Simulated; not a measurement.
Consider the energy change from cell B to cell A (2 H put in). Reaction: cell B + H2 (gas) → cell A. The sign is products less reactants.

Cell A: a cell of composition Li24Ta24H2O72, 7.22 g/cm³, with a, b and their angle held at those of LiTaO3 (R3c); spin state with PBE: run without spin, k-point mesh 3×3×2.
```xyz
122
Lattice="10.3832 0.0000 -0.0025 -5.1916 8.9921 0.0004 -0.0033 -0.0013 13.9573" Properties=species:S:1:pos:R:3 pbc="T T T"
Li     0.0008     0.0202     3.9365
Li     2.5824     1.5106     1.6090
Li     2.5341     1.4970     8.8931
Li    -0.0091     3.0110     6.2564
Li    -0.0225     3.0114    13.2415
Li    -0.0141     0.0106    10.9035
Ta     2.5850     1.5139     4.6354
Ta    -0.0131     3.0114     2.3148
Ta    -0.0350     3.0067     9.3001
Ta    -0.0452    -0.0036     6.9595
Ta    -0.0272     0.0043    13.9537
Ta     2.5775     1.5092    11.6620
O      1.0126     1.6999     3.2732
O      3.5298     2.7765     3.2678
O      3.2002     0.0583     3.2678
O     -0.6455     1.5526     0.9562
O      1.5641     3.1936     0.9528
O     -0.9592     4.2855     0.9552
O     -1.6100     3.1905     7.9446
O      0.9336     4.2644     7.9224
O      0.4969     1.5308     7.9665
O      1.9632     3.0960     5.5561
O      1.5280     0.1835     5.5627
O      4.2735     1.2562     5.5404
O      3.5916     0.1834    12.5917
O      0.9220     1.2941    12.5925
O      3.2196     3.0489    12.5933
O      1.9622     0.0564    10.2544
O      4.1345     1.7020    10.2489
O      1.6268     2.7669    10.2555
Li    -2.6127     4.5057     3.9315
Li    -0.0159     6.0101     1.6043
Li    -0.0128     6.0072     8.5865
Li    -2.6147     7.4989     6.2559
Li    -2.6159     7.4992    13.2404
Li    -2.6151     4.5051    10.9083
Ta    -0.0239     6.0053     4.6334
Ta    -2.6160     7.5063     2.3126
Ta    -2.6041     7.4868     9.3030
Ta    -2.6126     4.5035     6.9724
Ta    -2.6135     4.5071    13.9507
Ta    -0.0155     6.0028    11.6283
O     -1.5963     6.1890     3.2773
O      0.9262     7.2877     3.2720
O      0.6169     4.5552     3.2747
O     -3.2452     6.0492     0.9542
O     -1.0333     7.6870     0.9549
O     -3.5599     8.7798     0.9513
O     -4.1737     7.7029     7.9257
O     -1.5837     8.6548     7.9576
O     -1.9787     6.0197     7.9540
O     -0.6518     7.5452     5.5907
O     -1.0283     4.6879     5.6052
O      1.6326     5.8191     5.5998
O      1.0080     4.6810    12.5841
O     -1.6625     5.7783    12.5953
O      0.6176     7.5422    12.5929
O     -0.6530     4.5526    10.2651
O      1.5596     6.1832    10.2578
O     -0.9634     7.2738    10.2838
Li     5.1613     0.0232     3.9310
Li     7.7768     1.5105     1.6076
Li     7.7618     1.5068     8.5837
Li     5.1820     3.0123     6.2496
Li     5.1787     3.0096    13.2414
Li     5.1679     0.0144    10.9023
Ta     7.7752     1.5105     4.6383
Ta     5.1817     3.0066     2.3127
Ta     5.1757     3.0202     9.2983
Ta     5.1996    -0.0065     6.9506
Ta     5.1824     0.0067    13.9539
Ta     7.7647     1.5087    11.6257
O      6.2024     1.6903     3.2731
O      8.7230     2.7870     3.2778
O      8.4113     0.0545     3.2739
O      4.5480     1.5501     0.9518
O      6.7554     3.1889     0.9528
O      4.2317     4.2849     0.9546
O      3.6450     3.3286     7.9540
O      6.1370     4.2925     7.9449
O      5.7704     1.5580     7.9208
O      7.1372     3.0463     5.6018
O      6.7818     0.1786     5.6036
O      9.4246     1.2916     5.5962
O      8.7817     0.1920    12.5905
O      6.1092     1.2832    12.5828
O      8.3937     3.0484    12.5911
O      7.1303     0.0573    10.2569
O      9.3386     1.6957    10.2781
O      6.8250     2.7859    10.2619
Li     2.5832     4.4930     3.9261
Li     5.1733     6.0038     1.6060
Li     5.1715     6.0088     8.5829
Li     2.5804     7.5127     6.2710
Li     2.5778     7.5033    13.2414
Li     2.5755     4.5026    10.9021
Ta     5.1791     6.0060     4.6378
Ta     2.5802     7.5056     2.3270
Ta     2.5769     7.5061     9.3004
Ta     2.5694     4.5566     6.9478
Ta     2.5773     4.5156    13.9545
Ta     5.1729     6.0067    11.6256
O      3.5978     6.1837     3.2729
O      6.1188     7.2805     3.2734
O      5.8088     4.5470     3.2778
O      1.9465     6.0516     0.9547
O      4.1565     7.6828     0.9529
O      1.6402     8.7827     0.9540
O      1.0254     7.6769     7.9211
O      3.5043     8.7738     7.9255
O      3.2113     6.0818     7.9203
O      4.5237     7.5355     5.6022
O      4.1594     4.6931     5.5925
O      6.8264     5.7859     5.6041
O      6.1919     4.6938    12.5929
O      3.5241     5.7857    12.5915
O      5.8053     7.5550    12.5823
O      4.5443     4.5524    10.2778
O      6.7483     6.1769    10.2636
O      4.2309     7.2854    10.2587
H      2.8183     1.8417     7.1876
H      2.4629     1.1951     7.1483
```

Cell B: a cell of composition Li24Ta24O72, 7.23 g/cm³, a supercell of LiTaO3 (R3c), unstrained, with a, b and their angle held at those of the relaxed crystal; spin state with PBE: run without spin, k-point mesh 3×3×2.
```yaml
crystal:
  lattice:
    - [10.38318, 0.00000, 0.00000]
    - [-5.19159, 8.99210, 0.00000]
    - [0.00000, 0.00000, 13.92240]
  atoms:
    - { symbol: Li, position: [0.00000, 0.00000, 0.28182] }
    - { symbol: Li, position: [0.33333, 0.16667, 0.11516] }
    - { symbol: Li, position: [0.33333, 0.16667, 0.61516] }
    - { symbol: Li, position: [0.16667, 0.33333, 0.44849] }
    - { symbol: Li, position: [0.16667, 0.33333, 0.94849] }
    - { symbol: Li, position: [0.00000, 0.00000, 0.78182] }
    - { symbol: Ta, position: [0.33333, 0.16667, 0.33313] }
    - { symbol: Ta, position: [0.16667, 0.33333, 0.16646] }
    - { symbol: Ta, position: [0.16667, 0.33333, 0.66646] }
    - { symbol: Ta, position: [0.00000, 0.00000, 0.49979] }
    - { symbol: Ta, position: [0.00000, 0.00000, 0.99979] }
    - { symbol: Ta, position: [0.33333, 0.16667, 0.83313] }
    - { symbol: O, position: [0.19143, 0.18678, 0.23552] }
    - { symbol: O, position: [0.49535, 0.30857, 0.23552] }
    - { symbol: O, position: [0.31322, 0.00465, 0.23552] }
    - { symbol: O, position: [0.02476, 0.17131, 0.06886] }
    - { symbol: O, position: [0.32869, 0.35345, 0.06886] }
    - { symbol: O, position: [0.14655, 0.47524, 0.06886] }
    - { symbol: O, position: [0.02476, 0.35345, 0.56886] }
    - { symbol: O, position: [0.32869, 0.47524, 0.56886] }
    - { symbol: O, position: [0.14655, 0.17131, 0.56886] }
    - { symbol: O, position: [0.35809, 0.33798, 0.40219] }
    - { symbol: O, position: [0.16202, 0.02012, 0.40219] }
    - { symbol: O, position: [0.47988, 0.14191, 0.40219] }
    - { symbol: O, position: [0.35809, 0.02012, 0.90219] }
    - { symbol: O, position: [0.16202, 0.14191, 0.90219] }
    - { symbol: O, position: [0.47988, 0.33798, 0.90219] }
    - { symbol: O, position: [0.19143, 0.00465, 0.73552] }
    - { symbol: O, position: [0.49535, 0.18678, 0.73552] }
    - { symbol: O, position: [0.31322, 0.30857, 0.73552] }
    - { symbol: Li, position: [0.00000, 0.50000, 0.28182] }
    - { symbol: Li, position: [0.33333, 0.66667, 0.11516] }
    - { symbol: Li, position: [0.33333, 0.66667, 0.61516] }
    - { symbol: Li, position: [0.16667, 0.83333, 0.44849] }
    - { symbol: Li, position: [0.16667, 0.83333, 0.94849] }
    - { symbol: Li, position: [0.00000, 0.50000, 0.78182] }
    - { symbol: Ta, position: [0.33333, 0.66667, 0.33313] }
    - { symbol: Ta, position: [0.16667, 0.83333, 0.16646] }
    - { symbol: Ta, position: [0.16667, 0.83333, 0.66646] }
    - { symbol: Ta, position: [0.00000, 0.50000, 0.49979] }
    - { symbol: Ta, position: [0.00000, 0.50000, 0.99979] }
    - { symbol: Ta, position: [0.33333, 0.66667, 0.83313] }
    - { symbol: O, position: [0.19143, 0.68678, 0.23552] }
    - { symbol: O, position: [0.49535, 0.80857, 0.23552] }
    - { symbol: O, position: [0.31322, 0.50465, 0.23552] }
    - { symbol: O, position: [0.02476, 0.67131, 0.06886] }
    - { symbol: O, position: [0.32869, 0.85345, 0.06886] }
    - { symbol: O, position: [0.14655, 0.97524, 0.06886] }
    - { symbol: O, position: [0.02476, 0.85345, 0.56886] }
    - { symbol: O, position: [0.32869, 0.97524, 0.56886] }
    - { symbol: O, position: [0.14655, 0.67131, 0.56886] }
    - { symbol: O, position: [0.35809, 0.83798, 0.40219] }
    - { symbol: O, position: [0.16202, 0.52012, 0.40219] }
    - { symbol: O, position: [0.47988, 0.64191, 0.40219] }
    - { symbol: O, position: [0.35809, 0.52012, 0.90219] }
    - { symbol: O, position: [0.16202, 0.64191, 0.90219] }
    - { symbol: O, position: [0.47988, 0.83798, 0.90219] }
    - { symbol: O, position: [0.19143, 0.50465, 0.73552] }
    - { symbol: O, position: [0.49535, 0.68678, 0.73552] }
    - { symbol: O, position: [0.31322, 0.80857, 0.73552] }
    - { symbol: Li, position: [0.50000, 0.00000, 0.28182] }
    - { symbol: Li, position: [0.83333, 0.16667, 0.11516] }
    - { symbol: Li, position: [0.83333, 0.16667, 0.61516] }
    - { symbol: Li, position: [0.66667, 0.33333, 0.44849] }
    - { symbol: Li, position: [0.66667, 0.33333, 0.94849] }
    - { symbol: Li, position: [0.50000, 0.00000, 0.78182] }
    - { symbol: Ta, position: [0.83333, 0.16667, 0.33313] }
    - { symbol: Ta, position: [0.66667, 0.33333, 0.16646] }
    - { symbol: Ta, position: [0.66667, 0.33333, 0.66646] }
    - { symbol: Ta, position: [0.50000, 0.00000, 0.49979] }
    - { symbol: Ta, position: [0.50000, 0.00000, 0.99979] }
    - { symbol: Ta, position: [0.83333, 0.16667, 0.83313] }
    - { symbol: O, position: [0.69143, 0.18678, 0.23552] }
    - { symbol: O, position: [0.99535, 0.30857, 0.23552] }
    - { symbol: O, position: [0.81322, 0.00465, 0.23552] }
    - { symbol: O, position: [0.52476, 0.17131, 0.06886] }
    - { symbol: O, position: [0.82869, 0.35345, 0.06886] }
    - { symbol: O, position: [0.64655, 0.47524, 0.06886] }
    - { symbol: O, position: [0.52476, 0.35345, 0.56886] }
    - { symbol: O, position: [0.82869, 0.47524, 0.56886] }
    - { symbol: O, position: [0.64655, 0.17131, 0.56886] }
    - { symbol: O, position: [0.85809, 0.33798, 0.40219] }
    - { symbol: O, position: [0.66202, 0.02012, 0.40219] }
    - { symbol: O, position: [0.97988, 0.14191, 0.40219] }
    - { symbol: O, position: [0.85809, 0.02012, 0.90219] }
    - { symbol: O, position: [0.66202, 0.14191, 0.90219] }
    - { symbol: O, position: [0.97988, 0.33798, 0.90219] }
    - { symbol: O, position: [0.69143, 0.00465, 0.73552] }
    - { symbol: O, position: [0.99535, 0.18678, 0.73552] }
    - { symbol: O, position: [0.81322, 0.30857, 0.73552] }
    - { symbol: Li, position: [0.50000, 0.50000, 0.28182] }
    - { symbol: Li, position: [0.83333, 0.66667, 0.11516] }
    - { symbol: Li, position: [0.83333, 0.66667, 0.61516] }
    - { symbol: Li, position: [0.66667, 0.83333, 0.44849] }
    - { symbol: Li, position: [0.66667, 0.83333, 0.94849] }
    - { symbol: Li, position: [0.50000, 0.50000, 0.78182] }
    - { symbol: Ta, position: [0.83333, 0.66667, 0.33313] }
    - { symbol: Ta, position: [0.66667, 0.83333, 0.16646] }
    - { symbol: Ta, position: [0.66667, 0.83333, 0.66646] }
    - { symbol: Ta, position: [0.50000, 0.50000, 0.49979] }
    - { symbol: Ta, position: [0.50000, 0.50000, 0.99979] }
    - { symbol: Ta, position: [0.83333, 0.66667, 0.83313] }
    - { symbol: O, position: [0.69143, 0.68678, 0.23552] }
    - { symbol: O, position: [0.99535, 0.80857, 0.23552] }
    - { symbol: O, position: [0.81322, 0.50465, 0.23552] }
    - { symbol: O, position: [0.52476, 0.67131, 0.06886] }
    - { symbol: O, position: [0.82869, 0.85345, 0.06886] }
    - { symbol: O, position: [0.64655, 0.97524, 0.06886] }
    - { symbol: O, position: [0.52476, 0.85345, 0.56886] }
    - { symbol: O, position: [0.82869, 0.97524, 0.56886] }
    - { symbol: O, position: [0.64655, 0.67131, 0.56886] }
    - { symbol: O, position: [0.85809, 0.83798, 0.40219] }
    - { symbol: O, position: [0.66202, 0.52012, 0.40219] }
    - { symbol: O, position: [0.97988, 0.64191, 0.40219] }
    - { symbol: O, position: [0.85809, 0.52012, 0.90219] }
    - { symbol: O, position: [0.66202, 0.64191, 0.90219] }
    - { symbol: O, position: [0.97988, 0.83798, 0.90219] }
    - { symbol: O, position: [0.69143, 0.50465, 0.73552] }
    - { symbol: O, position: [0.99535, 0.68678, 0.73552] }
    - { symbol: O, position: [0.81322, 0.80857, 0.73552] }
```

Reference: an isolated H2 molecule (singlet) in a box of 11 × 11 × 13 Å.

Computed with an electronic-structure code (plane waves, PAW), the program's default PAW set, cutoff 420 eV. The structures are at rest with PBE, within the held lattices; other levels are single points on them. HSE06 runs on coarser k-point meshes, mended by the PBE difference between the two meshes. Neutral cells; Fermi-Dirac smearing of at most 0.05 eV in the solids, energies taken to zero width. The lattices are those relaxed with PBE or held as stated, so at other levels the solids can be strained, which adds to the spread. Larger cells are relaxed from a start prepared with the learned potential CHGNet, on a coarser mesh till forces fall under 0.03 eV/Å, which some starts already meet. A dispersion term (D3(BJ), or D4 for r2SCAN) was computed beside these levels and is taken off wherever the name lacks it. The PAW files were made for PBE and serve at the other functionals too. Space groups of crystals are read within 0.01 Å. Nuclei at rest; no vibrational terms. The structures are the rest points that the relaxations reached, not proven lowest. Spin-orbit coupling is left out. No correction for cell size. Cell B has symmetry R3c within 0.02 Å and got no random move, so less symmetric positions, which may lie lower, weren't tried.

Predict the value from PBE.

1.62 eV, for cell B + H2 (gas) → cell A.

How does the value move with the functional?


```json
[
 {"Functional": "HSE06", "value (eV)": "1.64", "less PBE": "0.02"}
]
```

The levels shown span only 0.02 eV, too little to tell them apart.

The program is an electronic-structure code.
